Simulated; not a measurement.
The starting structures come from a database of crystals and need not be the phases stable at ambient conditions.

 Where the default PAW files enter, the runs use the earlier of the program's two default sets.

Here is the system:

```xyz
12
Lattice="5.5107 0.0000 0.0000 -2.2828 5.0156 0.0000 1.6139 2.5078 4.6340" Properties=species:S:1:pos:R:3 pbc="T T T"
Hf     0.0000     0.0000     0.0000
Hf     0.4725     5.0156     2.3170
Si     4.3693     2.5078     2.3170
Si     1.6139     2.5078     0.0000
O      4.5328     5.4582     3.7762
O      5.6742     2.9504     3.1748
O      1.4762     3.8788     0.8578
O      4.2315     3.8788     1.4592
O      3.0643     2.0652     3.1748
O      1.7517     1.1368     0.8578
O      4.5070     1.1368     1.4592
O      1.9229     4.5730     3.7762
```

Space group of this cell: I4_1/amd. The cell is taken as given; by r2SCAN its mean pressure is 2.1 GPa.

Method: r2SCAN (plane waves, PAW).

The current runs along the normal of the first two printed vectors; no spin-orbit coupling. Scaled by the factor s: both lengths across the current (ions clamped). Meshes 8×8×8 and 6×6 across the current in all rows.

```
s     mean pressure (GPa)  slowest mid-gap decay constant κ (1/Å)
----  -------------------  --------------------------------------
0.98                 14.1                                   0.473
1.00                  2.1                                   0.462
1.02                 -7.8                                       ?
```

Q: Take the slope of the slowest mid-gap decay constant κ against ln s from the two given rows, extrapolate to s = 1.02, and say what the run there gives.

A: Slope = (0.473 − 0.462) / ln 0.98 = -0.544 1/Å. The line gives 0.462 + (-0.544) × ln 1.02 = 0.451 1/Å. The run gives 0.449 1/Å, which agrees with the line to about 0.002 1/Å. The energies were sampled in steps of 0.27 to 0.29 eV, so a difference this small is not resolved.
